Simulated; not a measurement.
End structure of the (110) surface of NiAl in its 1x1 cell (cut with top plane Al + Ni, bottom plane Al + Ni), outermost plane spacing 2.05 Å in the ideal cut:

```yaml
crystal:
  lattice:
    - [2.89240, 0.00000, 0.00000]
    - [0.00000, 4.09047, 0.00000]
    - [0.00000, 0.00000, 26.50000]
  atoms:
    - { symbol: Al, position: [0.50000, 0.00000, 0.30390] }
    - { symbol: Ni, position: [0.00000, 0.50000, 0.31056] }
    - { symbol: Al, position: [0.50000, 0.50000, 0.38378] }
    - { symbol: Ni, position: [0.00000, 0.00000, 0.38494] }
    - { symbol: Al, position: [0.50000, 0.00000, 0.46157] }
    - { symbol: Ni, position: [0.00000, 0.50000, 0.46094] }
    - { symbol: Al, position: [0.50000, 0.50000, 0.53843] }
    - { symbol: Ni, position: [0.00000, 0.00000, 0.53906] }
    - { symbol: Al, position: [0.50000, 0.00000, 0.61622] }
    - { symbol: Ni, position: [0.00000, 0.50000, 0.61506] }
    - { symbol: Al, position: [0.50000, 0.50000, 0.69610] }
    - { symbol: Ni, position: [0.00000, 0.00000, 0.68944] }
```

Model: 12-atom slab, Al6Ni6, 10.2 Å thick at the start (thin: gaps and levels are the slab's own), 13x9x1 mesh, Fermi-Dirac 0.1 eV, dipole correction, all atoms relaxed; symmetry of the start imposed; no spin (magnetic order not tried), no spin-orbit, no U.

Question: What is the computed work function of the top face (PBE)?

Answer: 4.76 eV

Question: Give the surface energy (mean of both faces) at the level PBE.

Answer: 1.57 J/m²
